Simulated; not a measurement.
Start of a relaxation of AlN 2H with hex-I1-pair stacking, 10 layers:

```xyz
20
Lattice="3.1302 0.0000 0.0000 -1.5651 2.7109 0.0000 0.0000 0.0000 25.0903" Properties=species:S:1:pos:R:3 pbc="T T T"
Al     0.0000     0.0000     0.0000
N      0.0000     0.0000     1.8818
Al     0.0000     1.8072     2.5090
N      0.0000     1.8072     4.3908
Al     0.0000     0.0000     5.0181
N      0.0000     0.0000     6.8998
Al     0.0000     1.8072     7.5271
N      0.0000     1.8072     9.4089
Al     0.0000     0.0000    10.0361
N      0.0000     0.0000    11.9179
Al     0.0000     3.6145    12.5452
N      0.0000     3.6145    14.4269
Al     0.0000     0.0000    15.0542
N      0.0000     0.0000    16.9360
Al     0.0000     3.6145    17.5632
N      0.0000     3.6145    19.4450
Al     0.0000     0.0000    20.0723
N      0.0000     0.0000    21.9540
Al     0.0000     3.6145    22.5813
N      0.0000     3.6145    24.4631
```

All values below come from PBE (plane waves to 420 eV, PAW). No spin–orbit coupling. Its k-point mesh 9×9×2, Fermi–Dirac width 0.01 eV.

Held fixed: cell quantities a, b, gamma; free forces relaxed under 0.01 eV/Å.

What does it relax into, and how much energy is released?

The energy falls by 0.058 eV, and the end has space group P3m1, which the start had and the run cannot lower.

```xyz
20
Lattice="3.1302 0.0000 0.0000 -1.5651 2.7109 0.0000 0.0000 0.0000 25.1562" Properties=species:S:1:pos:R:3 pbc="T T T"
Al     0.0000     0.0000    -0.0247
N      0.0000     0.0000     1.8984
Al     0.0000     1.8072     2.5101
N      0.0000     1.8072     4.4202
Al     0.0000     0.0000     5.0201
N      0.0000     0.0000     6.9307
Al     0.0000     1.8072     7.5311
N      0.0000     1.8072     9.4419
Al     0.0000     0.0000    10.0424
N      0.0000     0.0000    11.9655
Al     0.0000     3.6145    12.5772
N      0.0000     3.6145    14.4873
Al     0.0000     0.0000    15.0872
N      0.0000     0.0000    16.9979
Al     0.0000     3.6145    17.5982
N      0.0000     3.6145    19.5089
Al     0.0000     0.0000    20.1092
N      0.0000     0.0000    22.0199
Al     0.0000     3.6145    22.6202
N      0.0000     3.6145    24.5310
```
